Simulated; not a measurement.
zinc blende GaSb, (111) cell, strained to InSb (held in plane at the lattice of InSb): strain +6.79 and +6.79 % in plane, -2.77 % along the normal after relaxing.

```xyz
6
Lattice="4.6925 0.0000 0.0000 -2.3462 4.0638 0.0000 0.0000 0.0000 10.4659" Properties=species:S:1:pos:R:3 pbc="T T T"
Ga     0.0000     0.0000    -0.0439
Sb     0.0000     0.0000     2.6604
Ga     0.0000     2.7092     3.4447
Sb     0.0000     2.7092     6.1491
Ga     2.3462     1.3546     6.9334
Sb     2.3462     1.3546     9.6377
```

Levels used, each named beside its values: PBE (plane waves to 420 eV, PAW); r2SCAN (plane waves to 500 eV, PAW); HSE06 (plane waves to 420 eV, PAW). Geometries and values that name no level are of the first. Spin–orbit coupling is left out; with elements this heavy it can move edges by tenths of an eV. Its k-point mesh 9×9×3, Fermi–Dirac width 0.01 eV. HSE06 ran on meshes of its own (6×6×2); its edges and gaps are taken over the mesh and over extra points off it, mostly where PBE has its edges.

All levels ran on one geometry.

```
level    mesh                          gap (eV)  valence edge over the mean potential (eV)  conduction edge (eV)
------  -----  --------------------------------  -----------------------------------------  --------------------
PBE     9×9×3  closed, bands overlapping by 0.6                                          –                     –
r2SCAN  9×9×3  closed, bands overlapping by 0.4                                          –                     –
HSE06   6×6×2  closed, bands overlapping by 0.2                                          –                     –
```
